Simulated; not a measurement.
# Y on the Zr site + Y on the Zr site + O vacancy (metastable polar orthorhombic ZrO2 host)

Computed with PBE, PAW (plane waves to 420 eV). Details: 96-site cell; 2×2×2 shifted k-points; start: the Zr site; Zr 3.47 Å away; O(2) 2.14 Å away; energies good to tenths of an eV; relaxed from one start, so a lower configuration may exist; flagged in the runs: a host whose relaxation on this sampling wasn't shown to rest.

Neighbours after relaxation, in Å: of the emptied site: Y 2.17 (only the nearest is listed; the other three cations around this fourfold site are Zr); of the Y atom: O 2.17, O 2.19, O 2.21, O 2.27, O 2.35, O 2.35, O 3.10; of the Y atom: O 2.18, O 2.23, O 2.23, O 2.30, O 2.35, O 2.37, O 2.44.

The name describes the start; the neighbours show where the atoms ended.

```tsv
charge	moment (μB)	point group	largest move off a lattice site (Å)
0	not spin-polarised	C1	0.43
```

Point groups are those of the whole cell at tolerances of 0.03 and 0.1 Å ("near" where only the looser one holds); none is given for unsettled states.

Flagged in the runs: a host whose relaxation on this sampling wasn't shown to rest.

All states together cost around 40 core-minutes (rough).
